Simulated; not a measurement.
Structure of liquid or glassy (it is in mid-quench) Hf16O32 (periodic cell): The frame is taken from the quench, at a set temperature of 1485 K (mean kinetic temperature of the ramp that ends there 1460 K), run with the CHGNet potential and a short-range wall. O atoms were pushed apart under 1.9 Å during the dynamics, to hinder bonds among them. The volume is set by the preparation, not predicted. It is a model cell: composition and starting density were chosen by hand, and all elements were melted together. The stretch lasted under a few ps.

```
CELL_PARAMETERS angstrom
      8.78799     0.00000     0.00000
      0.00000     8.78799     0.00000
      0.00000     0.00000     8.78799
ATOMIC_POSITIONS crystal
  Hf 0.99342 0.47727 0.52622
  Hf 0.33503 0.99663 0.36527
  Hf 0.12413 0.36218 0.20785
  Hf 0.44669 0.49136 0.39726
  Hf 0.68289 0.83157 0.36844
  Hf 0.68518 0.62865 0.77041
  Hf 0.88801 0.25549 0.84793
  Hf 0.73790 0.18003 0.46236
  Hf 0.21662 0.02426 0.01709
  Hf 0.52059 0.32010 0.04668
  Hf 0.32147 0.75592 0.67507
  Hf 0.43525 0.65758 0.07141
  Hf 0.97108 0.90577 0.61413
  Hf 0.26326 0.20850 0.71560
  Hf 0.04921 0.67417 0.93008
  Hf 0.68876 0.93463 0.97061
  O  0.35928 0.18307 0.48664
  O  0.26095 0.95596 0.80573
  O  0.08854 0.67788 0.65335
  O  0.17556 0.93237 0.52099
  O  0.43681 0.11541 0.05102
  O  0.33205 0.85728 0.17468
  O  0.53455 0.77617 0.87450
  O  0.93348 0.31623 0.37744
  O  0.82746 0.36106 0.61314
  O  0.67612 0.11727 0.66912
  O  0.58325 0.02431 0.34616
  O  0.61138 0.51850 0.98269
  O  0.08876 0.23176 0.99248
  O  0.60077 0.32414 0.35599
  O  0.04532 0.56196 0.10294
  O  0.41245 0.33144 0.84715
  O  0.44867 0.86078 0.53894
  O  0.34595 0.42547 0.14324
  O  0.85411 0.97704 0.44867
  O  0.04101 0.88651 0.99734
  O  0.00052 0.11360 0.71962
  O  0.20410 0.49257 0.38705
  O  0.20733 0.14748 0.25195
  O  0.27770 0.65353 0.90526
  O  0.48111 0.56978 0.63750
  O  0.10425 0.37432 0.71877
  O  0.86792 0.49994 0.86531
  O  0.73484 0.17067 0.99323
  O  0.83345 0.81990 0.78955
  O  0.77929 0.67758 0.53948
  O  0.73279 0.81023 0.14324
  O  0.52849 0.65160 0.29210
```

Method: PBE, scalar-relativistic without spin-orbit coupling (plane waves to 420 eV, PAW). Sampling: one k-point at (1/4, 1/4, 1/4); Fermi-Dirac width 0.1 eV; no spin polarisation.

Problem. What static pressure (without the ions' kinetic part) does the frame have on this sampling and cutoff?

Solution. -2.40 GPa

Problem. Predict the force on each atom.

Solution. 
```tsv
atom	Fx	Fy	Fz
Hf1	-0.11	0.44	3.23
Hf2	0.73	0.79	1.83
Hf3	-1.28	-1.31	-0.22
Hf4	-0.93	-5.04	4.19
Hf5	-0.28	-1.31	1.40
Hf6	1.28	-2.29	-1.71
Hf7	0.67	2.77	-2.78
Hf8	-0.38	1.62	2.92
Hf9	-0.16	0.56	2.55
Hf10	0.74	-3.12	-1.75
Hf11	-1.25	0.34	1.66
Hf12	-0.79	1.16	-1.62
Hf13	1.47	-0.34	1.93
Hf14	0.73	0.83	-1.81
Hf15	-1.30	-0.33	-3.25
Hf16	0.28	1.94	-1.94
O17	-0.86	2.29	4.12
O18	1.11	1.25	-0.73
O19	0.19	0.99	0.25
O20	-0.46	-0.96	-0.39
O21	0.38	-2.30	-0.31
O22	0.01	-1.00	-1.54
O23	0.66	1.57	0.92
O24	2.12	0.19	-3.14
O25	-1.50	-0.10	1.58
O26	0.88	-0.08	0.15
O27	0.06	0.11	-0.76
O28	-0.79	1.45	0.32
O29	-0.22	-0.27	0.01
O30	-1.66	2.56	-1.39
O31	0.37	-2.38	3.39
O32	-0.91	-1.54	-0.85
O33	2.03	-0.43	-1.90
O34	0.97	2.16	1.06
O35	-0.40	-0.72	-2.69
O36	-0.80	-0.12	0.96
O37	0.88	-2.29	-0.72
O38	0.16	-0.11	0.85
O39	-1.17	-0.06	-1.68
O40	-0.26	0.05	0.22
O41	-0.28	0.14	-1.39
O42	1.14	0.00	-1.87
O43	-0.23	1.27	-0.44
O44	-0.25	-0.97	0.59
O45	-1.75	-0.19	2.78
O46	0.47	0.30	-0.72
O47	-0.23	0.53	-0.21
O48	0.93	1.97	-1.12
```
(forces in eV/Å)
